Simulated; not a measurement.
# N2 on monolayer 1H WS2, one in a 3x3 cell, started at the site 'bridge S-S (span 3.2 Å)'

Host crystal: monolayer 1H WS2, with a band gap (PBE, scalar-relativistic without spin-orbit coupling).

All values below come from PBE with D3(BJ) dispersion (plane waves to 420 eV, PAW).

Model: 29-atom slab, 2x2x1 mesh, Fermi-Dirac 0.01 eV, dipole correction, 1 atoms held, the rest relaxed; no symmetry held; no spin, no spin-orbit, no U. At the end no host atom lies within bonding distance. In D3-corrected PBE it is, or lies within 0.03 eV of, the lowest of the starts that converged.

```yaml
adsorption energy against N2(g): -0.12 eV
change_of_the_step_from_the_bottom_to_the_top_vacuum_level_against_the_clean_slab: -0.017 eV
energy_released_by_relaxation: 0.32 eV
height of the binding atom over the mean of the host atoms within 0.3 Å of the top one: 3.157 Å
nearest_host_atoms_of_the_binding_atom: S at 3.60 Å, S at 3.60 Å, S at 3.79 Å
largest_move_of_a_host_atom: 0.01 Å
note: in the relaxation the adsorbate left its starting site by 0.7 Å
cost: roughly 13 core-minutes
```

A negative adsorption energy means that the adsorbate is more stable on the surface than in its reference.
